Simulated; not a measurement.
# Computed paths: Zn-vacancy pair in fcc Al, neutral cell

Defect migration in fcc Al: Zn-vacancy pair (Zn on one host Al site, one Al site vacant), neutral cell. Level of theory: PBE, PAW (plane waves to 420 eV).

Settings: 32 host sites, the relaxed PBE lattice, a 4×4×4 k-point mesh shifted by half a step, smearing 0.10 eV, spin-restricted, no image-charge correction. No zero-point or tunnelling terms. Forms of the defect that were not tried may lie lower.

Barriers: single points on a 6×6×6 k-point mesh shifted by half a step at the bands' geometries.

```csv
Route,Start site over the lowest site run (eV),Hop (Å),Forward barrier (eV),Backward barrier (eV),Neighbours at the start,Neighbours at the saddle,Saddle order,"Forward, on the band's own sampling (eV)"
Zn and the vacancy change places (Zn-vacancy distance between ideal sites 2.86 Å throughout),0.00,2.71,0.33,0.33,"4 Al at 2.80, 2 Al at 2.85, 4 Al at 2.90, Al at 2.93 Å","4 Al at 2.58, 2 Al at 3.13, 2 Al at 3.15 Å","not checked, on a symmetry element",0.33
a nearby Al atom hops onto the vacant site (Zn-vacancy distance between ideal sites 2.86 Å throughout),0.00,2.77,0.55,0.55,"3 Al at 2.82, Al at 2.85, Al at 2.86, 4 Al at 2.88, Al at 2.90; Zn at 2.80 Å","2 Al at 2.63, Al at 2.66, 2 Al at 3.08, 2 Al at 3.19; Zn at 2.57 Å","not checked, on a symmetry element",0.56
a nearby Al atom hops onto the vacant site (Zn-vacancy distance between ideal sites 2.86 → 5.72 Å),0.00,2.78,0.58,0.54,"4 Al at 2.82, 2 Al at 2.86, 5 Al at 2.88 Å","4 Al at 2.63, 4 Al at 3.12 Å","not checked, on a symmetry element",0.60
a nearby Al atom hops onto the vacant site (Zn-vacancy distance between ideal sites 5.72 → 4.95 Å),0.05,2.78,0.56,0.59,"4 Al at 2.82, Al at 2.85, Al at 2.86, 4 Al at 2.88, Al at 2.89 Å","4 Al at 2.64, 2 Al at 3.11, Al at 3.13, Al at 3.14 Å","not checked, on a symmetry element",0.56
```

Paths come from CI-NEB runs. Of the routes that converged and passed our checks, the lowest saddle point lies 0.33 eV above the lowest of the sites run (Zn and the vacancy change places (Zn-vacancy distance between ideal sites 2.86 Å throughout)); other sites, such as split forms, and other routes may lie lower. A band can be held on a symmetry element, so unchecked saddle points there may be too high.

The whole set of runs took about 5 core-hours (a rough figure).
